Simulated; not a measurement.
Base system: MoTe2 in the 2H-MoS2 type structure (space group P6_3/mmc, No. 194; a = 3.4340 Å, c = 13.3303 Å; layered, stacked along the Cartesian z axis). Axes: x lies along a and z along c of the hexagonal cell.

Method: DFT with PBEsol-D3(BJ), PAW potentials and a 420 eV plane-wave cutoff, no SOC.

Before the change:

The band gap is 0.33 eV.

Perturbation: uniaxial strain ε_xx = +3.05 %, all other strain components held at zero, atoms relaxed at fixed cell.

**Question.** How does this affect the largest internal atomic displacement, band gap, stress and energy relative to the base?

**Answer.** The largest internal atomic displacement comes out as 0.023 Å; the band gap drops by 0.02 eV, from 0.33 eV to 0.31 eV; the stress (xx, yy, zz, yz, xz, xy; compression positive) comes out as (-4.12, -1.06, -0.71, 0.00, 0.00, 0.00) GPa; the energy grows by 9.3 meV/atom.

The strained crystal's band edges were read at points of an 11 × 11 × 3 k-mesh and the base's along a finer band path, so the small change in gap is within the sampling error and its sign is not settled. With Te present, leaving out spin-orbit coupling can change the band edges. Stability against distortions was not tested. The D3 term's C6 switches between coordination references near this geometry, which can add small steps to energies.
